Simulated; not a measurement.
Consider a hypothetical polymorph of BN (space group P6_422, No. 181; a = 2.5952 Å, c = 5.7967 Å). Axes: x lies along a and z along c of the hexagonal cell.

Modification: uniaxial strain ε_yy = −0.96 %, all other strain components held at zero, atoms relaxed at fixed cell.

Levels (PAW): PBEsol (420 eV, no spin-orbit coupling); r2SCAN (500 eV, without spin-orbit coupling); HSE06 (420 eV, no spin-orbit coupling).

One geometry, relaxed with PBEsol, under each level:

Notes on the quantities. band gap: uncertain, since a band edge found may be a saddle point, in which case the true gap is smaller.

```tsv
level	band gap	lowest conduction level above the VBM at special points	pressure
PBEsol	3.56 eV	Y 3.56 eV; S 3.68 eV; T 4.82 eV; R 4.91 eV	3.79 GPa
r2SCAN	___	___	___
HSE06	4.98 eV	Y 4.98 eV; S 5.10 eV; T 6.31 eV; Γ 8.44 eV	–
```

Problem. Give the withheld r2SCAN results.

Solution. 
- r2SCAN, band gap: 4.20 eV
- r2SCAN, lowest conduction level above the VBM at special points: Y 4.20 eV; S 4.32 eV; T 5.49 eV; R 5.60 eV
- r2SCAN, pressure: 7.09 GPa

The other levels were not relaxed again; they use the same geometry. HSE06 gaps are upper bounds (no full band path), and R was not computed with HSE06. Each relaxation kept the symmetry of its starting cell; stability was not tested. The base started in P3_121 and relaxed to P6_422 at this level. k-point labels follow each cell's own Brillouin zone.
